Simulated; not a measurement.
Start from AlN in the rock salt structure (space group Fm-3m, No. 225; a = 4.071 Å; a model cell, its experimental status unchecked).

Calculations: PBE, no spin-orbit coupling.

For the base:

| Item | Value |
|---|---|
| Electron mass | 0.58 mₑ along k, 0.33 mₑ across (at X) |

Perturbation: a hydrostatic pressure of 10 GPa.

Question: Predict the new electron mass.

Answer: The electron mass goes from 0.58 mₑ along k, 0.33 mₑ across (at X) to 0.58 mₑ along k, 0.34 mₑ across (at X).

Question: How does this affect the mean gap deformation potential ΔEg/Δln V?

Answer: The mean gap deformation potential ΔEg/Δln V is -9.7 eV.

Load acts through the strain it causes; cell and atoms are relaxed under it. Effective masses come from finite differences of ±0.01 Å⁻¹. Along k means along the line from Γ to the band edge. No phonon test of stability was made. No other phases were tried under pressure. The base started in Pnma and relaxed to Fm-3m at this level. This is not the structure that AlN has at room temperature and ambient pressure.
